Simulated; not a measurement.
## Point defects in InN

The parent structure is a 16-atom supercell of InN in the wurtzite structure (space group P6_3mc, No. 186; a = 3.547 Å, c = 5.723 Å) at its relaxed geometry.

One neutral defect a cell, atoms relaxed at fixed cell.

The values are results of an electronic-structure code, r2SCAN, PAW, cutoff 500 eV, no SOC, not measurements.

```json
[
 {"change": "perfect supercell", "pressure": "0.0 GPa", "largest displacement of a host atom from its site in the perfect cell": "–"},
 {"change": "Li interstitial (started 2.17 Å from the nearest host atom)", "pressure": "4.8 GPa", "largest displacement of a host atom from its site in the perfect cell": "0.14 Å"},
 {"change": "Li interstitial (started 2.26 Å from the nearest host atom)", "pressure": "4.8 GPa", "largest displacement of a host atom from its site in the perfect cell": "0.14 Å"},
 {"change": "H interstitial (started 2.17 Å from the nearest host atom)", "pressure": "[?]", "largest displacement of a host atom from its site in the perfect cell": "[?]"}
]
```

Q: What belongs in the blanks?

A: 
- H interstitial (started 2.17 Å from the nearest host atom), pressure: 1.3 GPa
- H interstitial (started 2.17 Å from the nearest host atom), largest displacement of a host atom from its site in the perfect cell: 0.06 Å

The cell is small, so the values are those of an ordered compound at a high defect concentration; dilute-limit values will differ. The k-mesh is 6 × 6 × 6, Γ-centred. The final runs are not spin-polarised.
